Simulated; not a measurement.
Input:

```yaml
crystal:
  lattice:
    - [-3.26645, 5.09086, 3.52743]
    - [3.26645, -5.09086, 3.52743]
    - [3.26645, 5.09086, -3.52743]
  atoms:
    - { symbol: Se, position: [0.36258, 0.27577, 0.63835] }
    - { symbol: Se, position: [0.86258, 0.22423, 0.08680] }
    - { symbol: Se, position: [0.13742, 0.77577, 0.91320] }
    - { symbol: Se, position: [0.63742, 0.72423, 0.36165] }
    - { symbol: Pb, position: [0.25000, 0.25000, 0.00000] }
    - { symbol: Pb, position: [0.75000, 0.75000, 0.00000] }
```

No spin polarisation.

Method: PBE, PAW, 420 eV (scalar-relativistic without spin-orbit coupling). k-mesh 7×7×7 (Γ-centred); smearing 0.05 eV (Fermi–Dirac).

### Question
Predict the band gap, valence-band top at Γ and gap character.

### Answer
* **Band gap**: 0.39 eV
* **Valence-band top at Γ (three highest levels, from the VBM)**: 0.00, -0.07, -0.71 eV
* **Gap character**: indirect, Γ → X

With Pb present, leaving out spin-orbit coupling can change the band edges. No phonon test of stability was made. The cell was made from SiSe2 by this change: Si → Pb; the result is a hypothetical phase, not in the database extracts checked. No dispersion term is included, though the crystal is made of layers, chains or molecules, so its spacings can come out too wide.
